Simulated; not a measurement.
# Response to strain in hypothetical CsCl type InP

The reference is InP in the CsCl type structure (space group Pm-3m, No. 221; a = 3.388 Å; a hypothetical phase, not in the database extracts checked; relaxed with 0.1 eV smearing). Axes: x, y, z lie along the cube axes.

Strains are applied to the cell and any free atomic positions relax; under biaxial strain the out-of-plane vector relaxes too; under stress the whole cell relaxes. At 2 GPa compression it ends far from cubic (a = 3.608 Å, c = 2.988 Å), beyond the range of small elastic strains.

Computed with PBEsol, no spin-orbit coupling.

Notes on the quantities. energy relative to the base: free energy F.

| variant | energy relative to the base | volume per atom |
|---|---|---|
| base | 0 meV/atom | 19.44 Å³ |
| biaxial strain +1.61 %, plane normal [001], relaxed out of plane | +0.4 meV/atom | 19.47 Å³ |
| biaxial strain +1.64 %, plane normal [111], relaxed out of plane | +2.2 meV/atom | (withheld) |
| uniaxial strain ε_yy = +2.37 % | (withheld) | 19.91 Å³ |
| uniaxial strain ε_zz = −2.58 % | (withheld) | 18.94 Å³ |
| uniaxial stress, 0.5 GPa tension along z | (withheld) | 19.50 Å³ |
| uniaxial stress, 2 GPa compression along z | +2.3 meV/atom | 19.45 Å³ |

**Question.** What belongs in the blanks?

**Answer.** 
- biaxial strain +1.64 %, plane normal [111], relaxed out of plane, volume per atom: 19.67 Å³
- uniaxial strain ε_yy = +2.37 %, energy relative to the base: +2.7 meV/atom
- uniaxial strain ε_zz = −2.58 %, energy relative to the base: +3.5 meV/atom
- uniaxial stress, 0.5 GPa tension along z, energy relative to the base: +0.5 meV/atom

Beyond what the load breaks, stability against distortions was not tested. All final runs are without spin polarisation.
